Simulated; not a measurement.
Reference: OsAl (Pm-3m), PBEsol, DFPT electron-phonon coupling, linearised Boltzmann equation (plane waves, PAW, scalar-relativistic); geometry: relaxed with this functional, without spin-orbit coupling.

```
AlOs
1.0
    2.99283     0.00000     0.00000
    0.00000     2.99283     0.00000
    0.00000     0.00000     2.99283
Al Os
1 1
Cartesian
  0.00000   0.00000   0.00000
  1.49641   1.49641   1.49641
```

The resistivity at 300 K is 6.7 μΩ·cm and the mean free path at 300 K comes out as 9.0 nm. The electron-phonon coupling λ is 0.42 and the logarithmic mean phonon energy is 14.6 meV.

Q: Replace Al by Ti on the same sites and relax. What happens?

A: TiOs (Pm-3m): volume per atom 13.4 to 14.3 Å³; resistivity at 300 K falls (6.7 μΩ·cm to 3.9 μΩ·cm); mean free path at 300 K rises (9.0 nm to 56 nm); electron-phonon coupling λ falls (0.42 to 0.094); logarithmic mean phonon energy rises (14.6 meV to 25 meV).

Q: Swap Os for Sc, keeping the structure type. How do these values move?

A: ScAl (Pm-3m): volume per atom 13.4 to 18.7 Å³; resistivity at 300 K rises (6.7 μΩ·cm to 15.7 μΩ·cm); mean free path at 300 K rises (9.0 nm to 13.0 nm); electron-phonon coupling λ falls (0.42 to 0.168); logarithmic mean phonon energy rises (14.6 meV to 18.4 meV).

Q: Swap Os for Y, keeping the structure type. How do these values move?

A: YAl (Pm-3m): volume per atom 13.4 to 22.6 Å³; resistivity at 300 K rises (6.7 μΩ·cm to 21 μΩ·cm); mean free path at 300 K rises (9.0 nm to 11.6 nm); electron-phonon coupling λ falls (0.42 to 0.20); logarithmic mean phonon energy stays about the same (14.6 meV to 14.1 meV).

Moves up to 15 % count as about the same. Metals; harmonic phonons alone scatter; means over directions. The mean free path is weighted by the current that each state carries. Halving the electron mesh moves these values by up to 10 %; q meshes are mostly untested. Some of the runs warned that the eigensolver left states short of its tolerance. Spin-orbit coupling is left out.

Formula and space group known from diffraction (Crystallography Open Database), not checked to be the room-temperature form: TiOs (Pm-3m). Computed structure with no diffraction record at hand here (it may be known, metastable or hypothetical): OsAl (Pm-3m), ScAl (Pm-3m), YAl (Pm-3m). The missing spin-orbit coupling matters most for OsAl (Pm-3m), TiOs (Pm-3m).
